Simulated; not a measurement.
```xyz
16
Lattice="0.0757 6.0666 6.0237 6.0559 0.0788 6.0171 6.0315 6.0339 0.1026" Properties=species:S:1:pos:R:3 pbc="T T T"
Ge    -0.0457    -0.0614    -0.0957
Sn     3.1873     3.0065     0.0522
Sn     3.1373     0.1587     3.0969
Ge     5.9887     2.9570     2.9891
Ge     0.0441     3.0502     3.1736
Si     3.0430     6.0823     3.0831
Si     2.9934     3.0064     5.9559
Sn     6.0959     6.2641     6.0871
Sn     1.3647     1.5130     1.4971
Ge     4.5618     4.6219     1.6460
Si     4.5843     1.6403     4.6213
Sn     7.4712     4.4802     4.5127
Si     1.5919     4.5426     4.5248
Si     4.5459     7.5374     4.4334
Sn     4.5508     4.4409     7.5041
Si     7.7006     7.6564     7.6361
```

The mixing enthalpy is taken against the end members in the diamond type, relaxed in the same cell and mesh.

These are PBE (plane waves to 420 eV, PAW) values and carry that method's errors. No spin–orbit coupling. Its k-point mesh 4×4×4, Fermi–Dirac width 0.01 eV.

Question: Give the composition and order of this alloy cell, and its volume, bond lengths, mixing enthalpy and gap.

Answer: A 16-atom cell of (Si,Ge,Sn) started in the diamond structure, site fractions Si 0.375, Ge 0.250, Sn 0.375, short-range order +0.19 in the first shell of the mixed sites (0 is random, a negative value favours unlike neighbours), space group P1 at the end.
- volume per atom = 26.93 Å³
- Ge–Si bonds = 2.528 Å on average, from 2.464 to 2.559 (7)
- Sn–Sn bonds = 2.754 Å on average, from 2.740 to 2.778 (7)
- Si–Si bonds = 2.510 Å on average, from 2.481 to 2.560 (6)
- Ge–Sn bonds = 2.637 Å on average, from 2.615 to 2.653 (5)
- mixing enthalpy per site of the mixed sublattice = 179 meV
- departure of the mean lattice parameter from Vegard's line = +0.2 %
- PBE gap over the mesh and listed points off it = closed or nearly so
